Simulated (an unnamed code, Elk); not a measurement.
An Elk input for a self-consistent single point of TiMo3 (Immm, 4 atoms in the cell) (DFT, LDA (PW92), all-electron FP-LAPW, Elk's shipped species files, APW+lo basis with extra local orbitals):

```
tasks
  0

xctype
  3

rgkmax
  7.5

gmaxvr
  16.0

nxlo
  2

lorbcnd
  .true.

rmtscf
  0.91

lmaxi
  3

stype
  3

swidth
  0.00367493

scale
  1.889726125

avec
   -1.5634550000    2.1837730000    4.4209270000
    1.5634550000   -2.1837730000    4.4209270000
    1.5634550000    2.1837730000   -4.4209270000

atoms
  2   : nspecies
  'Ti.in'   : spfname
  1   : natoms; atposl, bfcmt below
  0.5000000000  0.0000000000  0.5000000000    0.0 0.0 0.0
  'Mo.in'   : spfname
  3   : natoms; atposl, bfcmt below
  0.7565900000  0.7565900000  0.0000000000    0.0 0.0 0.0
  0.2434100000  0.2434100000  0.0000000000    0.0 0.0 0.0
  0.0000000000  0.5000000000  0.5000000000    0.0 0.0 0.0

ngridk
  7 7 7
```

Question: Translate this input to the unnamed code.

Answer: This is the input that was run; spellings and numerical settings could be chosen otherwise.

Unnamed-code input:
```yaml
crystal:
  lattice:
    - [-1.563455, 2.183773, 4.420927]
    - [1.563455, -2.183773, 4.420927]
    - [1.563455, 2.183773, -4.420927]
  atoms:
    - { symbol: Ti, position: [0.500000, 0.000000, 0.500000] }
    - { symbol: Mo, position: [0.756590, 0.756590, 0.000000] }
    - { symbol: Mo, position: [0.243410, 0.243410, 0.000000] }
    - { symbol: Mo, position: [0.000000, 0.500000, 0.500000] }
kpoints:
  mp_grid: { grid: [7, 7, 7] }
hamiltonian:
  xc: lda
  pseudopotentials: { paw: { folder: ./paw }, kind: paw }
scf:
  occupations: { method: fermi_dirac, width: 0.1 eV }
output:
  forces: true
  eigenvalues: true
  stress: true
```

Basis settings and potentials, where a program has them, do not carry over. This input uses DFT, LDA (PW92), plane waves, PAW files made with PBE. LDA parametrisations can differ slightly between programs.

The starting cell comes from a database of computed structures (which also holds hypothetical and non-ambient phases and stackings), without a prior relaxation at this level. Its lattice was rescaled by a random factor within 2.5 % of one.
